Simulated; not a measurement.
CH3 on the 1x1 (111) surface of fcc Rh, one in a 2x2 cell, energies for each (25.4 Å²). Energies are against CH4(g) − ½ H2(g), without zero-point or thermal terms; each row is named by its start.

Computed with PBE (plane waves to 420 eV, PAW).

Slab: 20 atoms, 6.5 Å thick at the start under the adsorbate (thin: gaps and levels are the slab's own); k 6x6x1, smearing 0.1 eV, dipole-corrected; 8 atoms held, the rest relaxed; each run with such symmetry as its start has; spin where the adsorbate may keep a moment, no spin-orbit, no U, no dispersion correction.

A negative adsorption energy means that the adsorbate is more stable on the surface than in its reference. Heights count from the host atoms within 0.3 Å of the top one.

```
starting site                           E_ads (eV)  height (Å)  nearest host atom (Å)  bonded to  Δ work function (eV)  lateral drift (Å)  moment (μB)
--------------------------------------  ----------  ----------  ---------------------  ---------  --------------------  -----------------  -----------
top Rh                                        0.68        2.22                Rh 2.08         Rh                 -0.39                0.0          0.0
hollow Rh-Rh-Rh over Rh at depth 2.2 Å        0.69        1.66                Rh 2.26       3 Rh                 -1.27                0.0            –
hollow Rh-Rh-Rh over Rh at depth 4.4 Å        0.66        1.66                Rh 2.28       3 Rh                 -1.26                0.0            –
bridge Rh-Rh (span 2.7 Å)                     0.74        1.87                Rh 2.11       2 Rh                   [?]                0.2            –
```

Question: Some entries are withheld; supply them.

Answer: 
- bridge Rh-Rh (span 2.7 Å), Δ work function (eV): -0.98
